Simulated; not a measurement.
HfO2: element substitutions

The reference is HfO2 (space group Pca2_1, No. 29; a = 5.294 Å, b = 5.070 Å, c = 5.102 Å).

Each row replaces one element on all its sites; cell and atoms are relaxed.

Method: PBE, PAW, cutoff 420 eV, without spin-orbit coupling, earlier PAW set.

| change | band gap | shortest interatomic distance | space group | density |
|---|---|---|---|---|
| base | 4.39 eV | 3.865 bohr | Pca2_1 (No. 29) | 10.21 g/cm³ |
| O → Cl | zero | 4.835 bohr | Pbcn (No. 60) | 6.23 g/cm³ |
| Hf → W | 0.16 eV | 3.816 bohr | Cmc2_1 (No. 36) | 10.63 g/cm³ |
| Hf → Mg | zero | 3.564 bohr | Cmce (No. 64) | 3.19 g/cm³ |

With Hf and W present, leaving out spin-orbit coupling can change the band edges. No phonon test of stability was made. As relaxed here, HfCl2, WO2 and MgO2 are hypothetical phases, not in the database extracts checked. All final runs are without spin polarisation. This is not the structure that HfO2 has at room temperature and ambient pressure. A zero or small gap of HfCl2, WO2 and MgO2 can be the functional's error rather than a property of the material.
